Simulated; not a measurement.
The parent structure is LaOF (space group R-3m, No. 166; a = 4.013 Å, c = 20.068 Å (hexagonal axes)). Axes: x lies along a and z along c of the hexagonal cell.

Now apply this change: compressive biaxial strain of 4.01 % in the plane normal to [001], as in epitaxy on a mismatched substrate; the out-of-plane cell vector and the atoms relax.

Levels (PAW): PBEsol (420 eV, spin-orbit coupling left out); r2SCAN (500 eV, scalar-relativistic without spin-orbit coupling); HSE06 (420 eV, no spin-orbit coupling).

At the geometry relaxed with PBEsol, these levels gave the following band gaps, in shuffled order: (a) 4.30 eV, (b) 4.82 eV, (c) 6.01 eV.

**Question.** Match each gap to its level.

**Answer.** (a) PBEsol; (b) r2SCAN; (c) HSE06.

Single points use the geometry relaxed with PBEsol. HSE06 gaps are upper bounds (no full band path). No phonon test of stability was made.
